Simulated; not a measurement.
# Generalised stacking-fault line: Ru (hcp), prismatic {10-10} plane, cut in the gap of 0.79 Å, slip along 1/3<11-20>

Method: PBE (plane waves to 420 eV, PAW).

One fault in a tilted periodic cell of 12 layers (14.143 Å high, held); atoms relax along the normal alone, which with the held height raises the peaks somewhat. Slip vector 2.722 Å long. k-points: Γ-centred 15×9×3 mesh; occupations: Fermi-Dirac, 0.10 eV; spin polarisation not allowed. Spin-orbit coupling is left out.

(fraction of slip, γ (mJ/m²)): (0.000, 0); (0.083, 320); (0.167, 1098); (0.250, 1935); (0.333, 2524); (0.417, 2909); (0.500, 3056); (0.583, 2909); (0.667, 2523); (0.750, 1934); (0.833, 1097); (0.917, 322)

- highest fault energy on the line: 3060 mJ/m² at 0.50 of the slip
- inner minima (faults that can rest on this line): none on the points computed
- steepest rise (ideal shear stress of rigid slip, from neighbouring points): 37 GPa
- pressure of the held cell at the peak: 7.75 GPa
